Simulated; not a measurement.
Nb on the Hf site + O interstitial in monoclinic HfO2 (start: the Hf site; void 2.45 Å away; 96-site cell, 2×2×2 shifted sampling). Computed with PBE, PAW (plane waves to 420 eV). Total energies of the localised charge states, counted from that of charge +1, and their image corrections (point charge with alignment); the host's valence-band maximum lies at 13.691 eV on the cells' energy zero and its gap is 4.04 eV.

```tsv
charge	moment (μB)	E − E(first) (eV)	correction (eV)
+1	not spin-polarised	0.000	0.059
0	1.0	15.027	0.000
−1	not spin-polarised	29.444	0.089
```

Question: Derive the transition levels above the valence-band maximum and say which of them are thermodynamic.

Answer: A level is the Fermi energy at which two charges have equal formation energy: ε(q/q′) = [E(q′) + corr(q′) − E(q) − corr(q)] / (q − q′) − E_VBM.
ε(+1/0) = [(15.027 + 0.000) − (0.000 + 0.059)] / 1 − 13.691 = 1.28 eV
ε(0/−1) = [(29.444 + 0.089) − (15.027 + 0.000)] / 1 − 13.691 = 0.82 eV
Charge 0 lies above the lower envelope where its neighbours cross, so the level that counts is ε(+1/−1) = [(29.444 + 0.089) − (0.000 + 0.059)] / 2 − 13.691 = 1.05 eV.
Thermodynamic levels at least 0.1 eV inside the gap: (+1/−1) at 1.05 eV. They hold to tenths of an eV in this cell. Charges with a result: +1, 0, −1. Others weren't obtained, and one of them could lie lower, also by skipping a charge. The geometries come from one start. Flagged in the runs: a host whose relaxation on this sampling wasn't shown to rest, a strain field that reaches the edge of the cell.
